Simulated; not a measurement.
# A computed series for ZnSiP2: response to strain

Base system: ZnSiP$_{2}$ in the chalcopyrite structure (space group I-42d, No. 122; a = 5.419 Å, c = 10.539 Å). Axes: x, y, z lie along a, b, c of the conventional cell.

Strains are applied to the cell and any free atomic positions relax; under biaxial strain the out-of-plane vector relaxes too.

The values are results of DFT with PBE, PAW potentials and a 420 eV plane-wave cutoff, scalar-relativistic without spin-orbit coupling, not measurements.

Notes on the quantities. energy relative to the base: free energy F.

| change | band gap | volume per atom | gap character | energy relative to the base |
|---|---|---|---|---|
| base | 1.36 eV | 19.34 Å³ | direct at Γ | 0 meV/atom |
| biaxial strain −3.69 %, plane normal [001], relaxed out of plane | 1.21 eV | 18.53 Å³ | indirect, Γ → M–S (33 % along) | +24 meV/atom |
| biaxial strain −2.84 %, plane normal [001], relaxed out of plane | 1.29 eV | 18.72 Å³ | indirect, Γ → M–S (33 % along) | +14 meV/atom |
| biaxial strain −2.41 %, plane normal [001], relaxed out of plane | 1.33 eV | 18.82 Å³ | indirect, Γ → M–S (33 % along) | +10 meV/atom |
| biaxial strain +0.54 %, plane normal [001], relaxed out of plane | 1.30 eV | 19.45 Å³ | direct at Γ | +0.5 meV/atom |
| isotropic strain −5.30 % | 0.93 eV | 16.43 Å³ | direct at Γ | +155 meV/atom |
| isotropic strain +1.71 % | 1.47 eV | 20.35 Å³ | direct at Γ | +13 meV/atom |
| uniaxial strain ε_yy = +2.13 % | 1.34 eV | 19.75 Å³ | direct at Γ | +3.6 meV/atom |
| tensor shear ε_xz = +0.98 % | 1.32 eV | 19.34 Å³ | direct at Γ | +1.6 meV/atom |

Gaps are Kohn–Sham eigenvalue differences; semilocal functionals usually give less than the measured gap. No phonon test of stability was made. Labels are those of the standard path for the cell's own space group.
